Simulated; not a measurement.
(SrSnO3)1/(NaTaO3)7 cubic perovskite (001) superlattice on SrSnO3 (SrSnO3 and NaTaO3 held in this type, which need not be the stable form; untilted, as the cell's symmetry holds it, where a distortion can lie lower; ending in P4mm with a mean c/a of 0.97, so no longer cubic)

A (001) superlattice of 1 unit cells of SrSnO3 and 7 of NaTaO3 (both in the cubic perovskite type), in-plane lattice that of SrSnO3; the cell holds Sr1O24Sn1Na7Ta7 (SrSnO3 and NaTaO3 held in this type, which need not be the stable form; untilted, as the cell's symmetry holds it, where a distortion can lie lower; ending in P4mm with a mean c/a of 0.97, so no longer cubic).

These are PBE (plane waves to 420 eV, PAW) values and carry that method's errors. Spin–orbit coupling is left out; the runs are not spin-polarised. Its k-point mesh 9×9×1, Fermi–Dirac width 0.05 eV.

```
Property                                                                                   Value
-------------------------------------------------------------------------  ---------------------
period                                                                                   31.73 Å
in-plane lattice vector                                                                  4.107 Å
strain of bulk NaTaO3 held on this lattice, in plane and along the normal  +3.27 %, then -0.98 %
```

```xyz
40
Lattice="4.1070 0.0000 0.0000 0.0000 4.1070 0.0000 0.0000 0.0000 31.7305" Properties=species:S:1:pos:R:3 pbc="T T T"
Sr     0.0000     0.0000     0.1766
O      2.0535     2.0535    -0.0633
Sn     2.0535     2.0535     2.0953
O      2.0535     0.0000     1.8577
O      0.0000     2.0535     1.8577
Na     0.0000     0.0000     4.2435
O      2.0535     2.0535     4.1349
Ta     2.0535     2.0535     6.0627
O      2.0535     0.0000     6.1033
O      0.0000     2.0535     6.1033
Na     0.0000     0.0000     8.0292
O      2.0535     2.0535     8.0614
Ta     2.0535     2.0535    10.0065
O      2.0535     0.0000    10.0357
O      0.0000     2.0535    10.0357
Na     0.0000     0.0000    11.9346
O      2.0535     2.0535    12.0000
Ta     2.0535     2.0535    13.9480
O      2.0535     0.0000    13.9762
O      0.0000     2.0535    13.9762
Na     0.0000     0.0000    15.8666
O      2.0535     2.0535    15.9399
Ta     2.0535     2.0535    17.8886
O      2.0535     0.0000    17.9165
O      0.0000     2.0535    17.9165
Na     0.0000     0.0000    19.8020
O      2.0535     2.0535    19.8799
Ta     2.0535     2.0535    21.8294
O      2.0535     0.0000    21.8568
O      0.0000     2.0535    21.8568
Na     0.0000     0.0000    23.7270
O      2.0535     2.0535    23.8194
Ta     2.0535     2.0535    25.7722
O      2.0535     0.0000    25.7970
O      0.0000     2.0535    25.7970
Na     0.0000     0.0000    27.6116
O      2.0535     2.0535    27.7576
Ta     2.0535     2.0535    29.7260
O      2.0535     0.0000    29.7513
O      0.0000     2.0535    29.7513
```
